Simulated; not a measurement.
**How the lattice constant a of CdS (Fm-3m, No. 225, rock salt, the high-pressure phase, here relaxed at zero pressure; 2 atoms in the primitive cell, a of the conventional cubic cell; start mp-370) moves with the method**

No measured value is used here.

```csv
level (code),value (Å)
LDA,5.339
PBE,5.495
PBE-D3(BJ),5.422
HSE06,…
```

### Question
Fill in the missing entries.

### Answer

- HSE06, value (Å): 5.453

LDA, PBE, PBE-D3(BJ), HSE06: the relaxation could not lower the start's symmetry, so the cell can be a saddle point above a distorted one. Cutoffs and k meshes differ between the levels. The program's density-functional and Hartree–Fock values are scalar-relativistic unless marked +SOC, with PAW data made under PBE.

A start named mp-… is a Materials Project structure, which need not be a measured phase.
